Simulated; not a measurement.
CaTiO3 (Pnma, No. 62), treated with r²SCAN (PAW).

Run with plane-wave cutoff 560 eV, 6×6×6 k mesh, Fermi–Dirac smearing 0.01 eV, no spin polarisation, scalar-relativistic PAW data made under PBE.

Response to compression and expansion:

Shape and atoms are relaxed at each volume.

```csv
V (Å³/atom),P (GPa),direct gap at Γ (eV)
10.695,8.48,2.903
10.918,4.02,2.864
11.141,-0.01,2.826
11.364,-3.63,2.787
11.586,-6.89,2.749
```

A straight line through the gaps at Γ against ln V gives a volume deformation potential dE_g(Γ)/d ln V of -1.9 eV: the gap at Γ widens under compression.

Note: the relaxation could not lower the start's symmetry, so the cell can be a saddle point above a distorted one.

The program is a first-principles code.
